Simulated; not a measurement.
Base system: Zr in the hcp (Mg type) structure (space group P6_3/mmc, No. 194; relaxed with 0.1 eV smearing).

```
Zr
1.0
    3.23075     0.00000     0.00000
   -1.61538     2.79791     0.00000
    0.00000     0.00000     5.17925
Zr
2
Cartesian
  0.00000   1.86527   3.88444
  1.61538   0.93264   1.29481
```

Cartesian axes are those of the cell as printed.

Method: DFT with PBE, PAW potentials and a 420 eV plane-wave cutoff, spin-orbit coupling left out, earlier PAW set.

Before the change:

The shortest interatomic distance is 3.191 Å and the band gap comes out as zero.

It is then changed as follows: tensor shear ε_yz = −0.96 % (engineering shear γ = -0.0192), atoms relaxed at fixed cell.

**Question.** How does this affect the shortest interatomic distance?

**Answer.** The shortest interatomic distance shrinks by 0.029 Å, from 3.191 Å to 3.162 Å.

**Question.** How does this affect the energy relative to the base?

**Answer.** The energy grows by 0.7 meV/atom.

**Question.** What happens to the stress?

**Answer.** The stress (xx, yy, zz, yz, xz, xy; compression positive) is (0.0, 0.0, 0.0, 0.5, 0.0, 0.0) GPa.

**Question.** How does this affect the band gap?

**Answer.** The band gap stays zero.

The cells carry an imposed strain or load. Stability against distortions was not tested. The final runs are not spin-polarised.
